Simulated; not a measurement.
Starting structure for a constructed model of the (111) surface of fcc Ag, (√3x√3)R30° layer of Sn, one a cell, on the site that continues the host's stacking (bottom of the slab: a bare face, its two planes held).

```yaml
crystal:
  lattice:
    - [4.40007, 2.54038, 0.00000]
    - [-4.40007, 2.54038, 0.00000]
    - [0.00000, 0.00000, 30.50000]
  atoms:
    - { symbol: Ag, position: [0.00000, 0.66667, 0.26388] }
    - { symbol: Ag, position: [0.33333, 0.33333, 0.26388] }
    - { symbol: Ag, position: [0.66667, 0.00000, 0.26388] }
    - { symbol: Ag, position: [0.00000, 0.33333, 0.34241] }
    - { symbol: Ag, position: [0.33333, 0.00000, 0.34241] }
    - { symbol: Ag, position: [0.66667, 0.66667, 0.34241] }
    - { symbol: Ag, position: [0.00000, 0.00000, 0.42094] }
    - { symbol: Ag, position: [0.33333, 0.66667, 0.42094] }
    - { symbol: Ag, position: [0.66667, 0.33333, 0.42094] }
    - { symbol: Ag, position: [0.00000, 0.66667, 0.49947] }
    - { symbol: Ag, position: [0.33333, 0.33333, 0.49947] }
    - { symbol: Ag, position: [0.66667, 0.00000, 0.49947] }
    - { symbol: Ag, position: [0.00000, 0.33333, 0.57799] }
    - { symbol: Ag, position: [0.33333, 0.00000, 0.57799] }
    - { symbol: Ag, position: [0.66667, 0.66667, 0.57799] }
    - { symbol: Ag, position: [0.00000, 0.00000, 0.65652] }
    - { symbol: Ag, position: [0.33333, 0.66667, 0.65652] }
    - { symbol: Ag, position: [0.66667, 0.33333, 0.65652] }
    - { symbol: Sn, position: [0.00000, 0.66667, 0.73612] }
```

These are PBE (plane waves to 420 eV, PAW) values and carry that method's errors.

Set-up: 19 atoms, 14.4 Å thick at the start with caps and adatoms; mesh 9x9x1; 0.1 eV smearing; dipole correction on; 6 atoms held, the rest relaxed; symmetry of the start imposed; no spin, no spin-orbit, no U. Held atoms (counted from 1): 1, 2, 3, 4, 5, 6.

Problem. Which atoms move most when this structure relaxes, how far, and what energy is gained?

Solution. the energy falls by 0.13 eV. It is one candidate, not shown to be the stable structure of the face. Moves over a fifth of the largest (Å, atoms counted from 1):

```
atom     Δx     Δy     Δz
----  -----  -----  -----
Sn19   0.00   0.00  -0.26
Ag16  -0.05   0.03  -0.01
Ag17   0.05   0.03  -0.01
Ag18   0.00  -0.06  -0.01
```

Path of the relaxation:

| step | E − E_final (eV) | largest force component (eV/Å) |
|---|---|---|
| 1 | 0.125 | 0.869 |
| 2 | 0.010 | 0.274 |
| 3 | 0.003 | 0.151 |
| 4 | 0.000 | 0.009 |
| 5 | 0.000 | 0.009 |
